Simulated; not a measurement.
SnS2 (P6₃mc, No. 186; cell taken from a computed entry) was calculated with PBE-D3(BJ) (plane waves, PAW).

Numerical settings: plane-wave cutoff 500 eV, scalar-relativistic PAW data made under PBE.

Computed at the level's own relaxed cell.

Q: Predict the equilibrium volume per atom, equilibrium lattice constant a and lattice parameter c.

A: 
* **equilibrium volume per atom**: 22.62 Å³/atom
* **equilibrium lattice constant a**: 3.668 Å
* **lattice parameter c**: 11.648 Å

Note: the relaxation could not lower the start's symmetry, so the cell can be a saddle point above a distorted one.

Spin–orbit coupling is not included.

Computed values are for the static lattice.
